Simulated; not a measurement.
**SrTe: stress against strain**

SrTe (rock salt, Fm-3m, 37.917 Å³/atom at rest) under an equal strain ε in the (111) plane with the normal axis free, as in a coherent film. PBE in a plane-wave DFT program (PAW, default set), 420 eV, 9×9×9 Γ-centred mesh, Fermi-Dirac smearing 0.05 eV; ions are relaxed within the symmetry of each cell. Stress is positive for a compressed cell.

Here s stands for strain and y for stress xx.

| strain (%) | stress xx (GPa) |
|---|---|
| -1.25 | 0.71 |
| -0.83 | 0.46 |
| -0.42 | 0.23 |
| 0.00 | -0.01 |
| 0.42 | -0.23 |
| 0.83 | -0.45 |
| 1.25 | -0.67 |
| 2.50 | ? |

Taking a straight line for y over the 7 complete rows: Means: s 0, y 0.006. About the means, the sum of products is -2.6735 and the sum of squares of s is 4.8556; the slope is their ratio. Least squares gives y = 0.006 - 0.5506·s. Residuals (row less fit): 0.016, -0.003, -0.007, -0.016, -0.005, 0.001, 0.012; standard error 0.012 (degrees of freedom: 5). The slope gives the biaxial elastic modulus of this plane = 55 ± 0.6 GPa.

What does the fit predict for y at s = 2.50, and how far is the calculated value from it?

y = 0.006 - 0.5506 × 2.50 = -1.371 GPa. The calculation gives -1.29 GPa, 0.081 GPa above the prediction (4.0 % of the range of y in the table). The row lies outside the fitted rows, so this is an extrapolation. From the scatter of the fitted rows alone, a prediction at this place has a standard error of 0.019 GPa, so the miss is 4.3 times that.

One order more, fitted to all 13 runs of the series, follows each within 0.01, so the miss is the next term of a smooth law. Rows are the converged runs of the series near zero and its far end; series whose fitted rows scatter by over a few per cent of the range, as at a crossing or softening among them, aren't shown in this form. Most that stay on the fit to the last digits aren't either.
